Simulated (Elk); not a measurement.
Worked example: self-consistent single point of Sr (Fm-3m, 1 atom in the cell) in Elk.

Level of theory: PBE, all-electron FP-LAPW, Elk's shipped species files, default APW+lo basis (Elk).

```
Sr
1.0
    0.00000     3.04877     3.04877
    3.04877     0.00000     3.04877
    3.04877     3.04877     0.00000
Sr
1
Direct
  0.00000   0.00000   0.00000
```

Reference input (self-consistent single point, DFT, PBE, all-electron FP-LAPW, Elk's shipped species files, default APW+lo basis): xctype = 20; rgkmax = 7; stype = 1; swidth = 0.00367493 Ha; ngridk = 9 9 9. This run's input differs from it in these lines:

```diff
@@ -10,3 +10,3 @@
 stype
-  1
+  5
```

The program printed (abridged):

```
│ Self-consistent loop started │
│ Loop number : 1 │
 total energy                :     -3181.76450143
│ Loop number : 2 │
 total energy                :     -3181.74508123
RMS change in Kohn-Sham potential (target) :   0.1294372703     (  0.1000000000E-05)
Absolute change in total energy (target)   :   0.1942020664E-01 (  0.1000000000E-03)
│ Loop number : 3 │
 total energy                :     -3181.01134860
RMS change in Kohn-Sham potential (target) :   0.7931043536E-01 (  0.1000000000E-05)
Absolute change in total energy (target)   :   0.7385876774     (  0.1000000000E-03)
│ Loop number : 4 │
   [... lines left out ...]
Absolute change in total energy (target)   :   0.5794337922E-03 (  0.1000000000E-03)
│ Loop number : 12 │
 total energy                :     -3179.90450370
RMS change in Kohn-Sham potential (target) :   0.1493586960E-06 (  0.1000000000E-05)
Absolute change in total energy (target)   :   0.1449580918E-03 (  0.1000000000E-03)
│ Loop number : 13 │
 total energy                :     -3179.90450549
RMS change in Kohn-Sham potential (target) :   0.5614432550E-07 (  0.1000000000E-05)
Absolute change in total energy (target)   :   0.3444411232E-04 (  0.1000000000E-03)
Convergence targets achieved

│ Loop number : 14 │

Energies :
 Fermi                       :     0.112913351209
 total energy                :     -3179.90450667

Density of states at Fermi energy :    41.70477733
 (states/Hartree/unit cell)

Estimated indirect band gap :   0.1931839457E-02
 from k-point     34 to k-point     35
Estimated direct band gap   :   0.8607659276E-02
 at k-point     31

Charges :
 core                        :    28.00000000
 valence                     :    10.00000000
 interstitial                :    2.093744490
 muffin-tins (core leakage)
  species :    1 (Sr)
   atom    1                 :    35.90625551     (  0.2878470104E-04)
 total in muffin-tins        :    35.90625551
 total calculated charge     :    38.00366961
 total charge                :    38.00000000
 error                       :   0.3669614061E-02

│ Self-consistent loop stopped │
```

The run converged in 14 iterations. The count includes the last loop, which Elk runs after its targets are met. Against the reference run the total energy rises by 285 meV/atom. This is an artefact of the smearing: stype 5 is Lorentzian, whose long tails move electrons into states far above the Fermi level, while stype 1 is Methfessel-Paxton of first order. Elk also warned that there were not enough empty states (9 bands), so the size of the rise depends on the number of bands.

The starting cell comes from a database of computed structures (which also holds hypothetical and non-ambient phases and stackings), without a prior relaxation at this level. Its lattice was rescaled by a random factor within 2.5 % of one. Values depend on the basis (sphere radii, cutoffs, local orbitals), which need not be converged. The log's line on a gap gives a spacing of levels on this mesh, which the program prints for metals too.
